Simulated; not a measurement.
Consider a 16-atom cell of (Si,Ge,Sn) started in the diamond structure, site fractions Si 0.438, Ge 0.125, Sn 0.438, short-range order +0.01 in the first shell of the mixed sites (0 is random, a negative value favours unlike neighbours), space group P1 at the end. Its start:

```yaml
crystal:
  lattice:
    - [-0.08830, 5.93972, 6.01511]
    - [5.87978, -0.02245, 5.94928]
    - [5.97960, 5.97373, -0.12230]
  atoms:
    - { symbol: Sn, position: [0.02849, 0.00185, 0.97633] }
    - { symbol: Si, position: [0.01069, 0.99899, 0.49624] }
    - { symbol: Sn, position: [0.03044, 0.48347, 0.98301] }
    - { symbol: Si, position: [0.01278, 0.48300, 0.51544] }
    - { symbol: Si, position: [0.47379, 0.00962, 0.00759] }
    - { symbol: Si, position: [0.48324, 0.99792, 0.50934] }
    - { symbol: Sn, position: [0.47736, 0.51826, 0.96805] }
    - { symbol: Sn, position: [0.46941, 0.51744, 0.52488] }
    - { symbol: Si, position: [0.13498, 0.10369, 0.15086] }
    - { symbol: Si, position: [0.13657, 0.12723, 0.60018] }
    - { symbol: Ge, position: [0.10140, 0.61396, 0.16940] }
    - { symbol: Si, position: [0.09816, 0.64954, 0.61202] }
    - { symbol: Sn, position: [0.62447, 0.10839, 0.13822] }
    - { symbol: Sn, position: [0.63110, 0.10751, 0.63494] }
    - { symbol: Sn, position: [0.62541, 0.63229, 0.12193] }
    - { symbol: Ge, position: [0.66169, 0.64683, 0.59155] }
```

The mixing enthalpy is taken against the end members in the diamond type, relaxed in the same cell and mesh.

All values below come from PBE (plane waves to 420 eV, PAW). Scalar-relativistic, without spin–orbit coupling. Its k-point mesh 4×4×4, Fermi–Dirac width 0.01 eV.

| end member | weight | volume per atom (Å³) | PBE gap (eV) |
|---|---|---|---|
| Si | 0.438 | 20.46 | 0.61 |
| Ge | 0.125 | 23.89 | 0.00 |
| Sn | 0.438 | 36.76 | 0.00 |

### Question
Predict the alloy's volume, bond lengths, mixing enthalpy and gap.

### Answer
| Item | Result |
|---|---|
| volume per atom | 27.36 Å³ |
| Si–Sn bonds | 2.630 Å on average, from 2.548 to 2.704 (11) |
| Si–Si bonds | 2.487 Å on average, from 2.386 to 2.588 (7) |
| Sn–Sn bonds | 2.763 Å on average, from 2.729 to 2.802 (6) |
| Ge–Sn bonds | 2.642 Å on average, from 2.615 to 2.655 (5) |
| mixing enthalpy per site of the mixed sublattice | 161 meV |
| departure of the mean lattice parameter from Vegard's line | under 0.15 %, inside the noise of the relaxations |
| PBE gap over the mesh and listed points off it | closed or nearly so |
